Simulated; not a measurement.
A (111) superlattice of 4 double layers of GaN and 5 of InN (both in the zinc blende type), in-plane lattice that of GaN; the cell holds Ga4N9In5 (GaN and InN held in this type, which need not be the stable form). The layers are 10.5 Å (GaN) and 15.5 Å (InN) thick, and the averaged potential energy of an electron has a slope of +9.9 MV/cm × e in GaN.

Calculation: PBE (plane waves to 420 eV, PAW). Scalar-relativistic, without spin–orbit coupling. PBE closes the gap of the strained InN and leaves the superlattice without one, so free carriers can screen the fields, which needn't be those of a stack with a gap. Its k-point mesh 12×12×1, Fermi–Dirac width 0.01 eV.

Task: What slope does periodicity ask of InN, and what drop builds up across GaN?

Result: The potential must return over a period, so the slope in InN is −(+9.9) × 10.5 / 15.5 = -6.7 MV/cm × e if the steps at the two interfaces cancel; the supercell shows -6.0. The drop across GaN is 1.04 eV.
